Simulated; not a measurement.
Starting geometry of a relaxation of a model of amorphous Ge12Sb12Te30Zn3, as a machine-learned potential (CHGNet) left it. It is a model cell: composition and starting density were chosen by hand, and all elements were melted together.

```yaml
crystal:
  lattice:
    - [12.19729, 0.00000, 0.00000]
    - [0.00000, 12.19729, 0.00000]
    - [0.00000, 0.00000, 12.19729]
  atoms:
    - { symbol: Ge, position: [0.44661, 0.41409, 0.70732] }
    - { symbol: Ge, position: [0.57987, 0.08990, 0.24478] }
    - { symbol: Ge, position: [0.82345, 0.89412, 0.13562] }
    - { symbol: Ge, position: [0.24393, 0.15564, 0.29775] }
    - { symbol: Ge, position: [0.74627, 0.47782, 0.71877] }
    - { symbol: Ge, position: [0.22465, 0.34598, 0.39074] }
    - { symbol: Ge, position: [0.14427, 0.95598, 0.07097] }
    - { symbol: Ge, position: [0.63285, 0.39627, 0.41301] }
    - { symbol: Ge, position: [0.49015, 0.68549, 0.84335] }
    - { symbol: Ge, position: [0.39328, 0.68883, 0.51432] }
    - { symbol: Ge, position: [0.27517, 0.66552, 0.18134] }
    - { symbol: Ge, position: [0.44439, 0.98539, 0.52448] }
    - { symbol: Sb, position: [0.12145, 0.94867, 0.72379] }
    - { symbol: Sb, position: [0.87668, 0.15715, 0.97849] }
    - { symbol: Sb, position: [0.94388, 0.62514, 0.45831] }
    - { symbol: Sb, position: [0.92886, 0.34082, 0.27366] }
    - { symbol: Sb, position: [0.69342, 0.53376, 0.09906] }
    - { symbol: Sb, position: [0.75330, 0.29889, 0.57690] }
    - { symbol: Sb, position: [0.25964, 0.35666, 0.01446] }
    - { symbol: Sb, position: [0.47073, 0.97492, 0.74999] }
    - { symbol: Sb, position: [0.46281, 0.80895, 0.12589] }
    - { symbol: Sb, position: [0.02256, 0.34000, 0.78531] }
    - { symbol: Sb, position: [0.57883, 0.61379, 0.65208] }
    - { symbol: Sb, position: [0.22880, 0.51196, 0.70603] }
    - { symbol: Te, position: [0.70354, 0.30754, 0.20812] }
    - { symbol: Te, position: [0.05594, 0.15570, 0.15783] }
    - { symbol: Te, position: [0.89538, 0.58518, 0.21591] }
    - { symbol: Te, position: [0.69223, 0.88588, 0.30992] }
    - { symbol: Te, position: [0.86987, 0.15306, 0.73756] }
    - { symbol: Te, position: [0.79638, 0.39097, 0.92031] }
    - { symbol: Te, position: [0.08042, 0.39377, 0.54808] }
    - { symbol: Te, position: [0.40182, 0.44639, 0.47012] }
    - { symbol: Te, position: [0.18343, 0.17766, 0.85997] }
    - { symbol: Te, position: [0.21274, 0.70648, 0.39233] }
    - { symbol: Te, position: [0.02448, 0.86425, 0.22864] }
    - { symbol: Te, position: [0.68202, 0.90558, 0.65426] }
    - { symbol: Te, position: [0.15631, 0.46576, 0.21693] }
    - { symbol: Te, position: [0.44825, 0.48711, 0.92738] }
    - { symbol: Te, position: [0.55762, 0.17184, 0.47064] }
    - { symbol: Te, position: [0.11979, 0.53552, 0.91119] }
    - { symbol: Te, position: [0.98738, 0.85530, 0.53757] }
    - { symbol: Te, position: [0.22847, 0.06813, 0.53502] }
    - { symbol: Te, position: [0.35588, 0.93537, 0.96120] }
    - { symbol: Te, position: [0.37904, 0.95228, 0.29246] }
    - { symbol: Te, position: [0.88235, 0.15723, 0.42781] }
    - { symbol: Te, position: [0.68152, 0.04561, 0.02716] }
    - { symbol: Te, position: [0.51227, 0.21290, 0.78145] }
    - { symbol: Te, position: [0.40283, 0.22856, 0.15837] }
    - { symbol: Te, position: [0.90644, 0.62678, 0.70107] }
    - { symbol: Te, position: [0.27871, 0.74653, 0.70724] }
    - { symbol: Te, position: [0.98946, 0.87542, 0.90391] }
    - { symbol: Te, position: [0.47920, 0.58400, 0.21239] }
    - { symbol: Te, position: [0.67783, 0.73276, 0.95419] }
    - { symbol: Te, position: [0.70329, 0.60906, 0.44252] }
    - { symbol: Zn, position: [0.80546, 0.95960, 0.48122] }
    - { symbol: Zn, position: [0.81258, 0.80310, 0.79590] }
    - { symbol: Zn, position: [0.31817, 0.18555, 0.69244] }
```

Method: PBE-D3(BJ), scalar-relativistic without spin-orbit coupling, PAW (unnamed code default set, large-core Te) (plane waves to 420 eV). Sampling: one k-point at (1/4, 1/4, 1/4); Fermi-Dirac width 0.05 eV; no spin polarisation. The cell may change its volume and shape.

Neighbours within Ge-Ge 2.85 Å, Ge-Sb 3.18 Å, Ge-Te 3.18 Å, Ge-Zn 2.90 Å, Sb-Sb 3.34 Å, Sb-Te 3.40 Å, Sb-Zn 3.13 Å, Te-Te 3.31 Å, Te-Zn 3.12 Å, Zn-Zn 2.93 Å count as bonded.

Task: What does the relaxation do?

Result: The energy falls by 126 meV/atom in 37 steps, and the largest force component goes from 0.79 to 0.020 eV/Å. The calculation finished and met its thresholds. The volume changes by -3.8 %, to 1746.1 Å³ (the energy change holds a step of up to some meV/atom where a fresh plane-wave basis is taken at the new cell). Stress components of up to 0.0 GPa stay. Mean coordination at one set of cut-offs (metal atoms count anions alone where O, N, F or Cl are present): Ge 4.33 to 4.17, Sb 4.58 to 4.67, Te 3.27 to 3.33, Zn 3.67 to 4.00.

Task: Which 12 atoms move most, and how (Å, apart from the cell's own change and a common shift)?

Result: 
```csv
atom,dx,dy,dz
Sb15,-0.57,-1.15,-0.46
Ge1,-1.10,0.52,-0.30
Sb24,-0.69,0.98,-0.25
Sb13,-0.62,-0.17,-1.01
Sb14,0.72,-0.78,-0.41
Sb21,0.70,0.09,-0.89
Ge10,0.47,0.95,0.38
Ge4,1.05,0.05,0.38
Te26,0.89,0.17,0.63
Te41,-0.69,-0.49,-0.71
Sb23,-0.24,-0.77,0.69
Ge2,-0.25,-0.96,-0.34
```
